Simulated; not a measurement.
```xyz
16
Lattice="4.6965 0.0000 0.0000 0.0000 6.6248 0.0000 0.0000 0.0000 18.7751" Properties=species:S:1:pos:R:3 pbc="T T T"
In     0.0000     0.0174     0.0810
Sb     2.3482     1.6434    -0.0342
In     2.3482     3.2255     2.3415
Sb     0.0000     4.8883     2.3522
In     0.0000    -0.0697     4.6983
Sb     2.3482     1.5909     4.6983
In     2.3482     3.2255     7.0551
Sb     0.0000     4.8883     7.0444
In     0.0000     0.0174     9.3156
Sb     2.3482     1.6434     9.4308
Cd     2.3482     3.3478    11.6824
Te     0.0000     5.0413    11.7563
Cd     0.0000     0.1301    14.0859
Te     2.3482     1.7698    14.0859
Cd     2.3482     3.3478    16.4894
Te     0.0000     5.0413    16.4155
```

Values marked by level come from PBE (plane waves to 420 eV, PAW); HSE06 (plane waves to 420 eV, PAW). Geometries and values that name no level are of the first. Scalar-relativistic, without spin–orbit coupling; with elements this heavy it can move edges by tenths of an eV. Its k-point mesh 7×5×2, Fermi–Dirac width 0.01 eV. HSE06 ran on meshes of its own (4×3×1); its edges and gaps are taken over the mesh and over extra points off it, mostly where PBE has its edges.

Q: This cell holds two materials in layers. Name them, and give its gap.

A: A (110) superlattice of 5 layers of InSb and 3 of CdTe (both in the zinc blende type), in-plane lattice that of InSb; the cell holds In5Sb5Cd3Te3; the substrate's cell, relaxed on its own mesh, departs from cubic by 0.3 %.
```
Item                                                                                              Result
-----------------------------------------------------------------------  -------------------------------
strain of bulk CdTe held on this lattice, in plane and along the normal  +0.37 and +0.11 %, then -0.18 %
PBE gap of the superlattice over the mesh and listed points off it                         under 0.05 eV
HSE06 gap of the superlattice over the mesh and listed points off it                             0.35 eV
```
